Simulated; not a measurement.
Start from InAs in the zinc blende structure (space group F-43m, No. 216).

```xyz
2
Lattice="0.0000 3.0933 3.0933 3.0933 0.0000 3.0933 3.0933 3.0933 0.0000" Properties=species:S:1:pos:R:3 pbc="T T T"
As     4.6400     4.6400     4.6400
In     0.0000     0.0000     0.0000
```

Cartesian axes are those of the cell as printed.

Method: plane-wave PAW DFT at the PBE level (unnamed code 420 eV), no SOC, earlier PAW set.

Free-standing slabs (2 atom(s) a layer) normal to [110] with 15 Å of vacuum; in-plane cell held at bulk.

One change was made to it. Results:

```tsv
quantity	base	after
excess energy per area of both faces (slab less bulk energy over the cell's area: twice a surface energy) (uncertain by up to 0.08 J/m²)	–	0.9 J/m²
valence-band top at Γ (three highest levels, from the VBM)	–	0.00, -0.14, -0.30 eV
band gap	zero	0.39 eV
```

Task: Which of these changes matches the shifts?
A. 5 layers
B. 6 layers
C. 7 layers
D. 4 layers
E. 2 layers

Result: C, 7 layers. For comparison, the band gap in the other runs: 5 layers gives 0.58 eV; 6 layers gives 0.50 eV; 2 layers gives 1.50 eV; 4 layers gives 0.79 eV.

Slab and bulk use different k-meshes, which limits the precision of the excess energy. Whether these cells are dynamically stable was not tested. The final runs are not spin-polarised. A zero or small gap of InAs can be the functional's error rather than a property of the material.
